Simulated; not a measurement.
Start from Cs in the bcc (W type) structure (space group Im-3m, No. 229; a = 6.0102 Å).

The change: a hydrostatic pressure of 0.9 GPa.

Levels (PAW, earlier PAW set): PBEsol (420 eV, scalar-relativistic without spin-orbit coupling); r2SCAN (500 eV, without spin-orbit coupling).

The geometry is relaxed with PBEsol.

```
Property           Value
---------------  -------
PBEsol pressure  0.9 GPa
```

Task: What does r2SCAN give at this geometry for the pressure?

Result: The pressure increases by 0.5 GPa, from 0.9 GPa to 1.4 GPa.

Single points use the geometry relaxed with PBEsol. Their cutoffs differ, which shifts pressures a little. Load acts through the strain it causes; cell and atoms are relaxed under it. Stability against distortions was not tested. The final runs are not spin-polarised.
